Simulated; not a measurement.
# Response to strain in NaI

The parent structure is NaI in the rock salt structure (space group Fm-3m, No. 225; a = 6.4021 Å).

Strains are applied to the cell and any free atomic positions relax.

Computed with an electronic-structure code, PBEsol, PAW, cutoff 420 eV, scalar-relativistic without spin-orbit coupling.

Notes on the quantities. energy relative to the base: free energy F.

```csv
case,width of the top valence band,pressure,energy relative to the base,volume per atom
base,1.00 eV,0.01 GPa,0 meV/atom,32.80 Å³
isotropic strain −3.00 %,1.18 eV,1.95 GPa,+16 meV/atom,29.94 Å³
isotropic strain −2.50 %,1.15 eV,1.57 GPa,+11 meV/atom,30.40 Å³
isotropic strain −2.00 %,1.12 eV,1.21 GPa,+6.9 meV/atom,30.87 Å³
isotropic strain −1.50 %,1.09 eV,0.87 GPa,…,31.35 Å³
isotropic strain +0.50 %,0.98 eV,-0.24 GPa,+0.4 meV/atom,33.29 Å³
isotropic strain +1.00 %,0.95 eV,-0.47 GPa,+1.5 meV/atom,33.79 Å³
isotropic strain +1.50 %,0.92 eV,-0.68 GPa,…,34.30 Å³
isotropic strain +2.00 %,0.90 eV,-0.87 GPa,+5.7 meV/atom,34.81 Å³
isotropic strain +2.50 %,0.88 eV,-1.05 GPa,+8.8 meV/atom,35.32 Å³
```

### Question
Complete the table.

### Answer

- isotropic strain −1.50 %, energy relative to the base: +3.8 meV/atom
- isotropic strain +1.50 %, energy relative to the base: +3.3 meV/atom

With I present, leaving out spin-orbit coupling can change the band edges. The levels and masses belong to the bands next to the band gap. No phonon test of stability was made.
